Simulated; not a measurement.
Structures of equal composition on the (111)A surface of zinc-blende GaAs (Ga plane on top): 2x2 O adatom at H3; 2x2 O adatom at T4. The slabs share one bottom face, and each structure is named by its start. These are constructed structures in small cells; real faces may alloy, dewet or reconstruct in larger ones, and not all known structures of the face are among them. Slabs of about 14 Å with all that they carry, Fermi-Dirac smearing of 0.025 eV. Bottom of the slabs: H caps. Relaxed from the named starts with such symmetry as they have, on meshes of like density; energies extrapolated to zero smearing; no spin-orbit coupling, no U. Spin-polarised runs, if any, are marked in brackets, and their order is one that fits the cell; the others ran without spin. Where a second, spin-polarised start was run, the lower counts.

Host crystal: zinc-blende GaAs, with a band gap (PBE, scalar-relativistic without spin-orbit coupling).

The numbers are results of r2SCAN, at the PBE geometry (plane waves to 500 eV, PAW), not measurements.

Q: Order them by energy per 1x1 cell (lowest first) at the level r2SCAN, at the PBE geometry.

A: 2x2 O adatom at T4 (0.000 eV (2 Ga–O bonds formed; 1 As–O bonds broke) [spin start, no net moment], no gap over 0.04 eV on the mesh), 2x2 O adatom at H3 (0.094 eV [spin, 1.0 μB a cell], no gap over 0.04 eV on the mesh)
